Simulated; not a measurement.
The parent structure is MoSi2 (space group I4/mmm, No. 139; a = 3.217 Å, c = 7.875 Å; relaxed with 0.1 eV smearing). Axes: x, y, z lie along a, b, c of the conventional cell.

Calculations: PBE (plane waves to 420 eV, PAW, scalar-relativistic without spin-orbit coupling).

Strains are applied to the cell and any free atomic positions relax.

One change was made to it. Results:

The energy goes up by 9.9 meV/atom; the pressure (mean of the normal stresses, compression positive) goes from zero to -4.5 GPa.

**Question.** What was done to the base?
A) uniaxial strain ε_xx = −2.50 %
B) uniaxial strain ε_xx = −0.50 %
C) uniaxial strain ε_xx = +2.50 %
D) uniaxial strain ε_xx = +2.00 %
E) uniaxial strain ε_xx = +1.00 %

**Answer.** C, uniaxial strain ε_xx = +2.50 %. For comparison, the pressure in the other runs: uniaxial strain ε_xx = +2.00 % gives -3.7 GPa; uniaxial strain ε_xx = −0.50 % gives 1.0 GPa; uniaxial strain ε_xx = −2.50 % gives 5.3 GPa; uniaxial strain ε_xx = +1.00 % gives -1.9 GPa.

Whether these cells are dynamically stable was not tested. The final runs are not spin-polarised.

The program is a code for electronic structure.
